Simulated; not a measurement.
The parent structure is HgSe in the zinc blende structure (space group F-43m, No. 216; a = 6.183 Å). Axes: x, y, z lie along the cube axes.

Calculations: r2SCAN, PAW, 500 eV (no SOC).

For the base:

The pressure is 0.0 GPa. The shortest interatomic distance comes out as 2.678 Å.

It is then changed as follows: uniaxial strain ε_yy = −0.71 %, all other strain components held at zero; the atoms relax in the strained cell.

Task: What happens to the valley order?

Result: The valley order (the lowest conduction-band minima on the path, energy above the VBM, named in the base's zone) amounts to Γ 0.02 eV; L along [1-11] 1.41 eV.

Task: Estimate the effect on the pressure.

Result: The pressure (mean of the normal stresses, compression positive) goes from zero to 0.4 GPa.

Task: Predict the new energy relative to the base.

Result: The energy stays essentially unchanged.

Task: What happens to the shortest interatomic distance?

Result: The shortest interatomic distance drops by 0.0063 Å, from 2.678 Å to 2.671 Å.

Spin-orbit coupling, missing from the scalar runs, can matter with Hg. Whether these cells are dynamically stable was not tested. The final runs are not spin-polarised. Gaps under 0.05 eV, about the width of the smearing, are given as zero.
